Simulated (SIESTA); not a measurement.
## Short convergence ladders for Sc (P-3m1, 2 atoms in the cell)

```xyz
2
Lattice="1.6600 -2.8751 0.0000 1.6600 2.8751 0.0000 0.0000 0.0000 5.2858" Properties=species:S:1:pos:R:3 pbc="T T T"
Sc     1.6600     0.9584     1.3715
Sc     1.6600    -0.9584     3.9644
```

Base method: GGA PBE, numerical atomic orbitals DZP, PseudoDojo PBE standard norm-conserving potentials (rewritten from UPF to PSML) (SIESTA).

Base settings: XC.functional = GGA; XC.authors = PBE; potentials = PseudoDojo PBE standard; PAO.BasisSize = DZP; PAO.EnergyShift = 0.01 Ry; MeshCutoff = 350 Ry; kgrid.MonkhorstPack = 4 4 2; OccupationFunction = FD; ElectronicTemperature = 1160.45 K; MaxSCFIterations = 150.

**The cutoff for the base's potential files**

The k-point mesh stays at the base's, so the ladder's end is converged at best in this setting alone.

Only quantities that move along the ladder and can be compared are tabulated.

```tsv
MeshCutoff	free energy less the last step's (meV/atom)	largest difference of a force vector from the last step's (eV/Å)
158 Ry (158 Ry used)	3.73	0.011
245 Ry (247 Ry used)	1.94	0.000
298 Ry (301 Ry used)	1.55	0.000
525 Ry (535 Ry used)	0.20	0.001
700 Ry (770 Ry used)	0.00	0.000
```

Coarsest of these five steps that holds the free energy within 1 meV/atom of the last step, with all finer ones: 525 Ry (535 Ry used); the step before, 298 Ry, is off by 1.5 meV/atom. Cutoffs between the two are not in this ladder, and a lower one may do.

Coarsest MeshCutoff that holds the forces within 0.01 eV/Å of the last step, with all finer ones: 245 Ry (247 Ry used); the step before is off by 0.011 eV/Å.

**The cutoff for other potential files**

Level: DFT, GGA PBE, numerical atomic orbitals DZP, PseudoDojo PBE stringent norm-conserving potentials (rewritten from UPF to PSML).

In this ladder: pseudopotentials = PseudoDojo PBE stringent. At every cutoff shared with the ladder above, the values are the same to the digits shown: for Sc the standard and stringent sets act as one potential. The finer steps here only narrow down the cutoff that is needed.

The second cell is the first with its lattice scaled by 0.98.

The k-point mesh stays at the base's, so the ladder's end is converged at best in this setting alone.

Only quantities that move along the ladder and can be compared are tabulated.

```tsv
MeshCutoff	free energy less the last step's (meV/atom)	energy of the compressed cell less the first (meV/atom)	largest difference of a force vector from the last step's (eV/Å)
158 Ry (158 Ry used)	3.73	-3.47	0.011
193 Ry (228 Ry used)	2.08	-2.75	0.002
245 Ry (247 Ry used)	1.94	-3.43	0.000
298 Ry (301 Ry used)	1.55	-3.23	0.000
350 Ry (356 Ry used)	0.58	-2.84	0.000
420 Ry (433 Ry used)	0.45	-3.18	0.000
525 Ry (535 Ry used)	0.20	-3.20	0.001
700 Ry (770 Ry used)	0.00	-3.20	0.000
```

Coarsest MeshCutoff that holds the energy of the compressed cell less the first within 0.2 meV/atom of the last step, with all finer ones: 420 Ry (433 Ry used); the step before is off by 0.36 meV/atom.

Coarsest MeshCutoff that holds the forces within 0.005 eV/Å of the last step, with all finer ones: 193 Ry (228 Ry used); the step before is off by 0.011 eV/Å.

Coarsest MeshCutoff that holds the free energy within 1 meV/atom of the last step, with all finer ones: 350 Ry (356 Ry used); the step before is off by 1.5 meV/atom.

The energy difference between the two cells stays within 1 meV/atom of the last step's from 158 Ry on, the total only from 350 Ry on: much of the error is common to both cells and cancels.

**The setting basis size**

Level: DFT, GGA PBE, numerical atomic orbitals TZDP, PseudoDojo PBE standard norm-conserving potentials (rewritten from UPF to PSML).

Moved along: PAO.BasisSize.

The second cell is the first with its lattice scaled by 0.98.

The mesh stays at the base's, so the ladder's end is converged at best in this setting alone.

The sets are ordered by size and need not be nested.

Only quantities that move along the ladder and can be compared are tabulated.

| basis (functions) | energy of the compressed cell less the first (meV/atom) | pressure (GPa) | largest difference of a force vector from the last step's (eV/Å) |
|---|---|---|---|
| SZ (20) | -84.03 | -10.34 | 0.150 |
| SZP (26) | 16.07 | -0.18 | 0.038 |
| DZ (32) | -80.65 | -10.86 | 0.172 |
| DZP (38) | -2.84 | -2.03 | 0.001 |
| TZP (50) | -5.82 | -2.30 | 0.015 |
| TZDP (56) | -6.43 | -2.37 | 0.000 |

Coarsest basis (functions) that holds the energy of the compressed cell less the first within 2 meV/atom of the last step, with all finer ones: TZP (50); the step before is off by 3.6 meV/atom.

Coarsest basis (functions) that holds the forces within 0.02 eV/Å: not settled: the last two steps still differ by 0.015 eV/Å, over half the tolerance, so the ladder does not show it.

Coarsest basis (functions) that holds the pressure within 0.5 GPa of the last step, with all finer ones: DZP (38); the step before is off by 8.5 GPa.

On the base run: the starting cell has typed, rounded lattice constants, without a prior relaxation at this level. Its lattice was rescaled by up to half a per cent. One atom was moved a little off its site on purpose. Values carry the incompleteness of an atom-centred basis. Without a gap this mesh is coarse (it stands for a supercell whose shortest vector is 11 Å).
